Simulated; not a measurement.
For Y (model structure, Im-3m, No. 229, 1 atom in the cell), LDA (PAW) gives:

lattice parameter a: 3.911 Å
bulk modulus: 43.4 GPa
cohesive energy: 4.79 eV/atom

**Question.** What does r²SCAN (plane waves, PAW) give for the same quantities?

**Answer.** 
- lattice constant a: 4.067 Å (rises by 4.0 %)
- bulk modulus: 38.7 GPa (drops by 11 %)
- cohesive energy: 3.98 eV/atom (falls by 0.81 eV/atom)

Changes are worked out from the printed values.

Unless a cell is named, each level is at its own relaxed cell (LDA 29.91, r²SCAN 33.63 Å³/atom).

The crystal itself was run without spin with LDA, r²SCAN; a magnetic state was not tried in these runs. The cohesive energies refer to free atoms in different spin states: one unpaired electron with LDA, three with r²SCAN. The real Y atom has one (4d¹5s²), so the change in cohesive energy is partly a change of the atom's state.

Caveats: the bulk modulus is −V dP/dV from two relaxed cells at ±2 % in volume (LDA, r²SCAN). The program's density-functional and Hartree–Fock values are scalar-relativistic unless marked +SOC, with PAW data made under PBE.

A model structure was made by putting elements into a prototype or built by hand; it is no filed structure, need not be a known phase, and can be a saddle point held by its symmetry.

The program is a first-principles code.
